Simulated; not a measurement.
## H on the 1x1 (100) surface of LaB6 (cut with top plane La), one in a 2x2 cell, started at the site 'top B'

The numbers are results of PBE (plane waves to 420 eV, PAW), not measurements.

Slab: 61 atoms, 7.7 Å thick at the start under the adsorbate (thin: gaps and levels are the slab's own); k 4x4x1, smearing 0.1 eV, dipole-corrected; 28 atoms held, the rest relaxed; symmetry of the start imposed; no spin, no spin-orbit, no U, no dispersion correction. At the end it is bonded to B. In PBE it is, or lies within 0.03 eV of, the lowest of the starts that converged.

* **adsorption energy against ½ H2(g)**: -0.48 eV
* **work function of the top face**: 2.27 eV
* **change of the work function**: 0.077 eV
* **change of the step from the bottom to the top vacuum level, against the clean slab**: 0.061 eV
* **energy released by relaxation**: 0.18 eV
* **height of the binding atom over the mean of the host atoms within 0.3 Å of the top one**: 0.724 Å
* **nearest host atoms of the binding atom**: B at 1.23 Å, B at 2.77 Å, B at 2.77 Å
* **largest move of a host atom**: 0.08 Å
* **cost**: roughly 21 core-minutes

A negative adsorption energy means that the adsorbate is more stable on the surface than in its reference.
